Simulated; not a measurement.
The starting structures come from a database of crystals and need not be the phases stable at ambient conditions.

# Evanescent states of Na₂H₄Pd (I4/mmm, not sure to be the ambient phase, 7 atoms a cell, 12.9 Å³ an atom) along the normal of (111)

Computed with r2SCAN (plane waves, PAW).

No gap correction and no spin-orbit coupling.

Energies count from the valence-band top; κ is the least over a 6×4 mesh across the current.

```tsv
E (eV)	κ (1/Å)	where
0.07	0.202	Γ
0.20	0.308	off Γ
0.33	0.356	off Γ
0.46	0.360	Γ
0.58	(withheld)	Γ
0.71	0.356	Γ
0.84	(withheld)	Γ
0.97	(withheld)	Γ
1.10	(withheld)	Γ
1.24	(withheld)	Γ
1.36	(withheld)	Γ
1.50	(withheld)	Γ
1.62	(withheld)	Γ
1.75	(withheld)	Γ
1.89	(withheld)	Γ
2.02	0.223	Γ
2.15	0.194	Γ
2.27	0.158	Γ
2.40	0.108	Γ
```

Task: Complete the blanks.

Result: 
- 0.58, κ (1/Å): 0.359
- 0.84, κ (1/Å): 0.351
- 0.97, κ (1/Å): 0.345
- 1.10, κ (1/Å): 0.337
- 1.24, κ (1/Å): 0.327
- 1.36, κ (1/Å): 0.315
- 1.50, κ (1/Å): 0.301
- 1.62, κ (1/Å): 0.286
- 1.75, κ (1/Å): 0.268
- 1.89, κ (1/Å): 0.247
